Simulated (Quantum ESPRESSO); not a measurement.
Output of a Quantum ESPRESSO run (abridged):

```
     Message from routine setup:
     using ibrav=0 with symmetry is DISCOURAGED, use correct ibrav instead
     G-vector sticks info
     --------------------
     sticks:   dense  smooth     PW     G-vecs:    dense   smooth      PW
     Sum        2941    2371    649               330587   236665   33259

     bravais-lattice index     =            0
     lattice parameter (alat)  =      14.6376  a.u.
     unit-cell volume          =    6922.0798 (a.u.)^3
     number of atoms/cell      =           30
     number of atomic types    =            3
     number of electrons       =       240.00
     number of Kohn-Sham states=          122
     kinetic-energy cutoff     =      40.0000  Ry
     charge density cutoff     =     200.0000  Ry
     scf convergence threshold =      1.0E-08
     mixing beta               =       0.5000
     number of iterations used =            8  plain     mixing
     Exchange-correlation= SLA  PZ   NOGX NOGC
                           (   1   1   0   0   0   0   0)

     crystal axes: (cart. coord. in units of alat)
               a(1) = (   1.000000   0.000000   0.000000 )
               a(2) = (  -0.500000   0.866025   0.000000 )
               a(3) = (   0.000000   0.000000   2.548573 )

     reciprocal axes: (cart. coord. in units 2 pi/alat)
               b(1) = (  1.000000  0.577350 -0.000000 )
               b(2) = (  0.000000  1.154701  0.000000 )
               b(3) = (  0.000000 -0.000000  0.392376 )

     ./rb_lda_v1.uspp.F.UPF
     Pseudo is Ultrasoft + core correction, Zval =  9.0
     Using radial grid of  881 points,  6 beta functions with:
     Q(r) pseudized with  8 coefficients,  rinner =    1.900   1.900   1.900
                                                       1.900   1.900

     ./cl_lda_v1.4.uspp.F.UPF
     Pseudo is Ultrasoft + core correction, Zval =  7.0
     Using radial grid of  909 points,  6 beta functions with:
   [... lines left out ...]
         3        Rb     tau(   3) = (  0.1657250  0.8342750  0.9177100  )
         4        Rb     tau(   4) = (  0.8342750  0.1657250  0.0822900  )
         5        Rb     tau(   5) = (  0.3314500  0.1657250  0.4177100  )
         6        Rb     tau(   6) = (  0.6685500  0.8342750  0.5822900  )
   [... 19 lines left out ...]
        26        O      tau(  26) = (  0.3333333  0.6666667  0.6604200  )
        27        O      tau(  27) = (  0.3333333  0.6666667  0.8395800  )
        28        O      tau(  28) = (  0.6666667  0.3333333  0.1604200  )
        29        O      tau(  29) = (  0.0000000  0.0000000  0.5000000  )
        30        O      tau(  30) = (  0.0000000  0.0000000  0.0000000  )

     number of k points=     2
                       cart. coord. in units 2pi/alat
        k(    1) = (   0.0000000   0.0000000   0.0000000), wk =   0.5000000
        k(    2) = (   0.0000000  -0.5773503   0.0000000), wk =   1.5000000

     Dense  grid:   330587 G-vectors     FFT dimensions: (  72,  72, 180)

     Smooth grid:   236665 G-vectors     FFT dimensions: (  60,  60, 160)

     Initial potential from superposition of free atoms

     starting charge     230.9211, renormalised to     240.0000

     negative rho (up, down):  1.311E+00 0.000E+00
     Self-consistent Calculation

     iteration #  1     ecut=    40.00 Ry     beta= 0.50
     Davidson diagonalization with overlap

---- Real-time Memory Report at c_bands before calling an iterative solver
          1188 MiB given to the printing process from OS
           581 MiB allocation reported by mallinfo(arena+hblkhd)
------------------
     ethr =  1.00E-02,  avg # of iterations =  1.5

     negative rho (up, down):  1.263E+00 0.000E+00

     total energy              =   -1352.21694213 Ry
     estimated scf accuracy    <       5.79523491 Ry

     iteration #  2     ecut=    40.00 Ry     beta= 0.50
     Davidson diagonalization with overlap

---- Real-time Memory Report at c_bands before calling an iterative solver
          1652 MiB given to the printing process from OS
           631 MiB allocation reported by mallinfo(arena+hblkhd)
------------------
     ethr =  2.41E-03,  avg # of iterations =  6.0

     negative rho (up, down):  1.262E+00 0.000E+00

     total energy              =   -1351.15810189 Ry
   [... lines left out ...]
     estimated scf accuracy    <       0.67143630 Ry

   [... 9 blocks of this kind left out ...]

     iteration # 13     ecut=    40.00 Ry     beta= 0.50
     Davidson diagonalization with overlap

---- Real-time Memory Report at c_bands before calling an iterative solver
          1710 MiB given to the printing process from OS
           689 MiB allocation reported by mallinfo(arena+hblkhd)
------------------
     ethr =  8.30E-11,  avg # of iterations =  4.5

     negative rho (up, down):  1.261E+00 0.000E+00

     total energy              =   -1354.22582597 Ry
     estimated scf accuracy    <       0.00000003 Ry

     iteration # 14     ecut=    40.00 Ry     beta= 0.50
     Davidson diagonalization with overlap

---- Real-time Memory Report at c_bands before calling an iterative solver
          1710 MiB given to the printing process from OS
           689 MiB allocation reported by mallinfo(arena+hblkhd)
------------------
     ethr =  1.39E-11,  avg # of iterations =  4.0

     negative rho (up, down):  1.261E+00 0.000E+00
     End of self-consistent calculation

          k = 0.0000 0.0000 0.0000 ( 29589 PWs)   bands (ev):

   -22.9076 -22.9041 -22.8446 -22.8343 -22.8128 -22.8128 -22.8120 -22.8120
   -22.8078 -22.8009 -22.7703 -22.7703 -22.7673 -22.7673 -22.7538 -22.7538
   -22.7516 -22.7516 -11.0253 -11.0252 -10.9024 -10.9011 -10.8999 -10.8985
   -10.7208 -10.6839 -10.6349 -10.5758 -10.3045 -10.2792  -7.3881  -7.3881
    -7.3873  -7.3792  -7.3735  -7.3735  -7.3568  -7.3490  -7.3112  -7.3112
    -7.2882  -7.2882  -7.2485  -7.2485  -7.2163  -7.2163  -7.1787  -7.1201
    -7.0507  -7.0507  -7.0163  -7.0163  -6.9921  -6.9921  -6.9548  -6.9178
    -6.9062  -6.8560  -6.8560  -6.8350  -6.8200  -6.8200  -6.8116  -6.7773
    -6.7546  -6.7546  -6.7416  -6.7337  -6.6192  -6.6192  -6.6187  -6.6187
    -6.5368  -6.5150  -6.5150  -6.5093  -6.5093  -6.4802  -6.4406  -6.4406
    -6.4336  -6.4336  -6.3837  -6.3345   0.4313   0.4544   0.5064   0.5064
     0.5140   0.5140   0.5423   0.5743   0.5763   0.6286   0.6286   0.6366
     0.6366   0.6424   0.6579   0.6579   0.6609   0.6609   3.0484   3.1048
     3.1048   3.1813   3.1813   3.2075   3.3265   3.4513   3.4513   3.5490
     3.5490   3.5882   3.8550   3.9932   3.9932   4.0200   4.0200   4.0823
     4.5104   5.3006

     occupation numbers
     1.0000   1.0000   1.0000   1.0000   1.0000   1.0000   1.0000   1.0000
     1.0000   1.0000   1.0000   1.0000   1.0000   1.0000   1.0000   1.0000
     1.0000   1.0000   1.0000   1.0000   1.0000   1.0000   1.0000   1.0000
     1.0000   1.0000   1.0000   1.0000   1.0000   1.0000   1.0000   1.0000
     1.0000   1.0000   1.0000   1.0000   1.0000   1.0000   1.0000   1.0000
     1.0000   1.0000   1.0000   1.0000   1.0000   1.0000   1.0000   1.0000
     1.0000   1.0000   1.0000   1.0000   1.0000   1.0000   1.0000   1.0000
     1.0000   1.0000   1.0000   1.0000   1.0000   1.0000   1.0000   1.0000
     1.0000   1.0000   1.0000   1.0000   1.0000   1.0000   1.0000   1.0000
     1.0000   1.0000   1.0000   1.0000   1.0000   1.0000   1.0000   1.0000
     1.0000   1.0000   1.0000   1.0000   1.0000   1.0000   1.0000   1.0000
   [... lines left out ...]
     highest occupied, lowest unoccupied level (ev):     4.0823    4.5104
!    total energy              =   -1354.22582597 Ry
   [... lines left out ...]

     negative rho (up, down):  1.261E+00 0.000E+00

     Forces acting on atoms (cartesian axes, Ry/au):

     atom    1 type  1   force =     0.00000000    0.00030942   -0.00030850
     atom    2 type  1   force =     0.00000000   -0.00030942    0.00030850
     atom    3 type  1   force =    -0.00026797    0.00015471   -0.00030850
     atom    4 type  1   force =     0.00026797   -0.00015471    0.00030850
     atom    5 type  1   force =    -0.00026797   -0.00015471   -0.00030850
     atom    6 type  1   force =     0.00026797    0.00015471    0.00030850
   [... 19 lines left out ...]
     atom   26 type  3   force =     0.00000000    0.00000000    0.00296483
     atom   27 type  3   force =    -0.00000000   -0.00000000   -0.00296483
     atom   28 type  3   force =     0.00000000    0.00000000    0.00296483
     atom   29 type  3   force =     0.00000000   -0.00000000    0.00000000
     atom   30 type  3   force =     0.00000000    0.00000000    0.00000000

     Total force =     0.028551     Total SCF correction =     0.000029

     negative rho (up, down):  1.261E+00 0.000E+00
          total   stress  (Ry/bohr**3)                   (kbar)     P=      -23.16
  -0.00015752   0.00000000   0.00000000          -23.17        0.00        0.00
   0.00000000  -0.00015752   0.00000000            0.00      -23.17        0.00
   0.00000000   0.00000000  -0.00015731            0.00        0.00      -23.14

   JOB DONE.
```

Problem. Reconstruct the input of this run.

Solution. Other spellings and defaults could give the same log, and not every line can be read from it. The input that was run (DFT, LDA (PZ), plane waves, GBRV 1.5 ultrasoft (LDA) pseudopotentials):

```fortran
&CONTROL
 calculation = 'scf'
 prefix = 'run'
 outdir = './tmp'
 pseudo_dir = './'
 verbosity = 'high'
 tprnfor = .true.
 tstress = .true.
/
&SYSTEM
 ibrav = 0
 nat = 30
 ntyp = 3
 ecutwfc = 40
 ecutrho = 200
 occupations = 'fixed'
 nbnd = 122
/
&ELECTRONS
 conv_thr = 1e-8
 mixing_beta = 0.5
/
ATOMIC_SPECIES
Rb    85.4678  rb_lda_v1.uspp.F.UPF
Cl    35.4500  cl_lda_v1.4.uspp.F.UPF
O     15.9990  o_lda_v1.2.uspp.F.UPF
ATOMIC_POSITIONS {alat}
Rb    0.50000000    0.57898128    1.06456438
Rb    0.00000000    0.28704412    1.48400851
Rb   -0.25141250    0.72250334    2.33885083
Rb    0.75141250    0.14352206    0.20972206
Rb    0.24858750    0.14352206    1.06456438
Rb    0.25141250    0.72250334    1.48400851
Rb    0.00000000    0.28704412    2.33885083
Rb    0.50000000    0.57898128    0.20972206
Rb    0.75141250    0.14352206    1.06456438
Rb   -0.25141250    0.72250334    1.48400851
Rb    0.25141250    0.72250334    2.33885083
Rb    0.24858750    0.14352206    0.20972206
Rb    0.27071500    0.42105289    0.63714322
Rb    0.22928500    0.44497251    1.91142967
Rb   -0.22928500    0.44497251    1.91142967
Rb    0.72928500    0.42105289    0.63714322
Rb    0.50000000    0.02391962    0.63714322
Rb    0.00000000    0.84210578    1.91142967
Cl    0.50000000    0.28867514    1.50108395
Cl    0.00000000    0.57735027    1.04748894
Cl    0.00000000    0.57735027    0.22679750
Cl    0.50000000    0.28867514    2.32177539
Cl    0.00000000    0.00000000    1.91142967
Cl    0.00000000    0.00000000    0.63714322
O     0.50000000    0.28867514    0.86544438
O     0.00000000    0.57735027    1.68312851
O     0.00000000    0.57735027    2.13973083
O     0.50000000    0.28867514    0.40884206
O     0.00000000    0.00000000    1.27428645
O     0.00000000    0.00000000    0.00000000
K_POINTS {automatic}
2 2 1  0 0 0
CELL_PARAMETERS {angstrom}
   7.74588008     0.00000000     0.00000000
  -3.87294004     6.70812893     0.00000000
   0.00000000     0.00000000    19.74094000
```

The starting cell comes from a database of computed structures (which also holds hypothetical and non-ambient phases and stackings), without a prior relaxation at this level.
